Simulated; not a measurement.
# Response to strain in MgS

The reference is MgS in the rock salt structure (space group Fm-3m, No. 225; a = 5.182 Å). Axes: x, y, z lie along the cube axes.

Strains are applied to the cell and any free atomic positions relax.

Computed with PBEsol/PAW, scalar-relativistic without spin-orbit coupling.

Candidates:
(a) tensor shear ε_xy = +2.00 %
(b) tensor shear ε_xy = +1.71 %
(c) tensor shear ε_xy = +0.57 %

Notes on the quantities. energy relative to the base: free energy F.

Question: By roughly how many meV/atom does each strain raise the energy relative to the base?

Answer: (a) tensor shear ε_xy = +2.00 % (+4.7 meV/atom), (b) tensor shear ε_xy = +1.71 % (+3.4 meV/atom), (c) tensor shear ε_xy = +0.57 % (+0.4 meV/atom)

No phonon test of stability was made.
